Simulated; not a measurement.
A working input for a (110) slab of Ni3Si (cut from a parent of space group no. 221; 12 atoms in the cell) (DFT, PBE, plane waves, PAW files):

Input:
```yaml
crystal:
  lattice:
    - [3.587571, 0.000000, 0.000000]
    - [0.000000, 5.073592, 0.000000]
    - [0.000000, 0.000000, 20.204900]
  atoms:
    - { symbol: Si, position_ang: [0.000000, 3.170995, 8.240993] }
    - { symbol: Si, position_ang: [0.000000, 0.634199, 10.722902] }
    - { symbol: Si, position_ang: [0.000000, 3.170995, 13.204892] }
    - { symbol: Ni, position_ang: [1.793786, 1.902597, 7.000008] }
    - { symbol: Ni, position_ang: [1.793786, 4.439393, 7.000008] }
    - { symbol: Ni, position_ang: [0.000000, 0.634199, 8.240993] }
    - { symbol: Ni, position_ang: [1.793786, 4.439393, 9.481998] }
    - { symbol: Ni, position_ang: [1.793786, 1.902597, 9.481998] }
    - { symbol: Ni, position_ang: [0.000000, 3.170995, 10.722902] }
    - { symbol: Ni, position_ang: [1.793786, 1.902597, 11.963907] }
    - { symbol: Ni, position_ang: [1.793786, 4.439393, 11.963907] }
    - { symbol: Ni, position_ang: [0.000000, 0.634199, 13.204892] }
kpoints:
  mp_grid:
    grid: [8, 5, 1]
hamiltonian:
  xc: pbe
  pseudopotentials:
    paw: { folder: ./paw }
    kind: paw
scf:
  occupations:
    method: cold
    width: 0.136 eV
output:
  forces: true
  eigenvalues: true
  stress: true
```

The run converged in 20 iterations: free energy E − TS (on the zero of these files) -54464.7098 eV; Fermi level (on the code's own zero) 3.22 eV; pressure averaged over the cell with its vacuum -5.35 GPa; largest force (vector length) 1.409 eV/Å. Each of these slips is then made, one at a time (in the first, the atoms keep their fractional coordinates, so their positions in Å shrink with the cell):

(1)
```diff
-    - [3.587571, 0.000000, 0.000000]
-    - [0.000000, 5.073592, 0.000000]
-    - [0.000000, 0.000000, 20.204900]
+    - [1.898461, 0.000000, 0.000000]
+    - [0.000000, 2.684829, 0.000000]
+    - [0.000000, 0.000000, 10.691973]
```

(2)
```diff
+efield:
+  axis: 1
+  dipole_correction: true
-  stress: true
```

Problem. What happens in each case?

Solution. 
(1) Cell lengths in the wrong unit (bohr against Å). The run converged in 18 iterations without an error; against the sound input the free energy rises by 84.4 eV/atom and the largest force goes from 1.409 to 176.1 eV/Å.

(2) A dipole correction along a periodic direction. The run converged in 19 iterations without an error, but with warnings of a net force and of too high an electron density where vacuum is expected; against the sound input the free energy rises by 23.6 meV/atom and the largest force goes from 1.409 to 2.126 eV/Å.

The starting cell has typed, rounded lattice constants, without a prior relaxation at this level. The slab is cut from that crystal, and its faces are unrelaxed. Its lattice was rescaled in the plane by a random factor within 2.5 % of one. Spin polarisation is off. In the base run, forces exceed 1 eV/Å.

Left out of this page: 1 run of the series unsound by tests on forces, stress, charge or solver warnings; 4 runs of the series outside the window shown, repeating another row's setting, or not comparable.
